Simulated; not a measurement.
Worked calculations on one periodic cell of amorphous silicon nitride (Si$_{36}$N$_{48}$): Si36N48, 84 atoms, volume 994.0 Å³, made by a melt-quench on the CHGNet potential and relaxed with DFT. N atoms were pushed apart under 1.9 Å during the dynamics, to hinder bonds among them. It is a model cell: composition and starting density were chosen by hand, and all elements were melted together. Level of theory: PBE, scalar-relativistic without spin-orbit coupling (plane waves to 420 eV, PAW). Sampling: a 2×2×2 Γ-centred mesh; Fermi-Dirac width 0.02 eV; no spin polarisation. Its volume was relaxed, its shape was free, and it stands at a mean pressure of 0.1 GPa with stress components up to 0.1 GPa; the relaxation ran on the zone centre alone. Its density went from a set 2.72 to 2.81 g/cm³. The cell is small and was quenched far faster than a real film, so it is one sample of the glass.

Total energies at the same level (extrapolated to zero smearing): the glass cell -41381.116 eV at 0.1 GPa; beta Si3N4, relaxed, -6901.8097 eV for 14 atoms.

### Question
How much energy would crystallisation to that phase release at 0 K?

### Answer
Per atom: -41381.116/84 − (-6901.8097/14) = -492.6323 − (-492.9864) = +0.3541 eV. A formula unit has 7 atoms, so this is 7 × 0.3541 = 2.479 eV, or 239 kJ/mol (1 eV = 96.485 kJ/mol). Read it as an upper bound for a slowly cooled glass; no measured value is set beside it.

### Question
Count formal charges (Si +4, N -3). What does the count lead one to expect at the Fermi level, and what does the calculation give?

### Answer
36 × (+4) + 48 × (-3) = 0. The charges balance, so the anion-derived valence states can be full and a gap can open. On this mesh the highest filled and lowest empty level lie 2.42 eV apart, the PBE gap of this cell. Beta Si3N4 has 4.25 eV at the same level. The gap alone doesn't tell whether the states at the glass's band edges are localised.
